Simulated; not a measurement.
Levels about the gap of amorphous La24Al24O72 (120 atoms in a cell of 1499 Å³, 5.69 g/cm³; zone centre alone, so wide bands show as single levels with stretches between that a denser mesh fills), at the geometry that PBE relaxed, where it gives 9.3 GPa on a denser mesh. The participation number counts the atoms over which a state spreads; weights are charges in smoothed Voronoi cells. The levels come from a single point, so bond lengths are those of that geometry. Method of the levels: PBE, scalar-relativistic without spin-orbit coupling. Sampling: the zone centre alone; Fermi-Dirac width 0.02 eV; no spin polarisation. At PBE the levels at the filled edge of the gap are localised (band-tail or defect states), and the nearest spread-out levels lie 4.1 eV apart at the zone centre.

Preparation: random packing, a CHGNet melt and quench, and a DFT relaxation. O atoms were pushed apart under 1.9 Å during the dynamics, to hinder bonds among them. The hot cell started wider than the set density and was brought back towards it in steps. It is the lowest in DFT energy of 4 quenches. It is a model cell: composition and starting density were chosen by hand, and all elements were melted together. No dispersion term was used. Its density ended at the set value, 5.69 g/cm³. The quench (nominally 100 K/ps over its main leg) was far faster than any real one, so the model tends to hold more defects than a real film. A cell of this size samples the disorder only roughly. The volume was held where the preparation left it and the shape relaxed, at a PBE pressure of 9.3 GPa. Stress components on the final sampling reach 9.3 GPa.

```json
[
 {"E - E(highest filled), eV": "-0.41", "filling": "filled", "participation number": "39.3", "largest on": "O, 4 neighbours", "weight O": "0.91", "weight La": "0.07", "weight Al": "0.02"},
 {"E - E(highest filled), eV": "-0.37", "filling": "filled", "participation number": "34.8", "largest on": "O, 4 neighbours", "weight O": "0.92", "weight La": "0.06", "weight Al": "0.02"},
 {"E - E(highest filled), eV": "-0.30", "filling": "filled", "participation number": "25.0", "largest on": "O, 4 neighbours", "weight O": "0.92", "weight La": "0.06", "weight Al": "0.02"},
 {"E - E(highest filled), eV": "-0.29", "filling": "filled", "participation number": "25.4", "largest on": "O, 5 neighbours", "weight O": "0.91", "weight La": "0.07", "weight Al": "0.02"},
 {"E - E(highest filled), eV": "-0.23", "filling": "filled", "participation number": "22.9", "largest on": "O, 5 neighbours", "weight O": "0.91", "weight La": "0.07", "weight Al": "0.02"},
 {"E - E(highest filled), eV": "-0.14", "filling": "filled", "participation number": "18.6", "largest on": "O, 5 neighbours", "weight O": "0.92", "weight La": "0.07", "weight Al": "0.02"},
 {"E - E(highest filled), eV": "0.00", "filling": "filled", "participation number": "5.7", "largest on": "O, 4 neighbours", "weight O": "0.93", "weight La": "0.05", "weight Al": "0.02"},
 {"E - E(highest filled), eV": "3.79", "filling": "empty", "participation number": "33.6", "largest on": "La, 8 neighbours", "weight O": "0.39", "weight La": "0.55", "weight Al": "0.06"},
 {"E - E(highest filled), eV": "3.85", "filling": "empty", "participation number": "25.1", "largest on": "La, 8 neighbours", "weight O": "0.36", "weight La": "0.60", "weight Al": "0.05"},
 {"E - E(highest filled), eV": "3.93", "filling": "empty", "participation number": "12.5", "largest on": "La, 7 neighbours", "weight O": "0.32", "weight La": "0.66", "weight Al": "0.03"},
 {"E - E(highest filled), eV": "3.98", "filling": "empty", "participation number": "13.7", "largest on": "La, 7 neighbours", "weight O": "0.25", "weight La": "0.72", "weight Al": "0.03"},
 {"E - E(highest filled), eV": "4.04", "filling": "empty", "participation number": "8.0", "largest on": "La, 7 neighbours", "weight O": "0.23", "weight La": "0.74", "weight Al": "0.03"},
 {"E - E(highest filled), eV": "4.08", "filling": "empty", "participation number": "17.1", "largest on": "La, 8 neighbours", "weight O": "0.25", "weight La": "0.73", "weight Al": "0.02"},
 {"E - E(highest filled), eV": "4.14", "filling": "empty", "participation number": "20.6", "largest on": "La, 7 neighbours", "weight O": "0.26", "weight La": "0.71", "weight Al": "0.03"}
]
```

Most localised among these is the filled level at +0.00 eV, on a O atom, which has 4 neighbours (Al 1.88 Å, Al 1.90 Å, La 2.39 Å, La 3.04 Å).
